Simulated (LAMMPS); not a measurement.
Impacts of C atoms on a fresh (001) slab of Si (diamond structure) at 300 K, 0° from the normal (azimuth 0°), up to 40 at each energy; slab depth and time followed grow with the energy.

Computed with classical MD, pair style tersoff/zbl, file SiC.tersoff.zbl, run in LAMMPS.

```
energy (eV)  vacant sites below 4 Å (per ion)
-----------  --------------------------------
20                                     0.0750
100                                      1.18
200                                      3.73
```

Problem. Fit a power law, ln y = a + b ln x, to these rows (x is the first column, y the second) and predict the run at x = 50.

Solution. Least squares gives a = -7.6764 and b = 1.699. At x = 50 the fit predicts 0.358 per ion. The run itself gave 0.28 ± 0.09, so the fit is 30 % high, within the run's error.

Caution: depths under zero lie above the old surface, the extra atoms can include the ion, and sites are counted after a short relaxation.

Caution: no electronic stopping, which lengthens ranges.

Caution: the (001) face starts bulk-cut, without dimer rows.

Caution (3 of the 4 runs): some ions came near the held bottom, so the tail is cut.
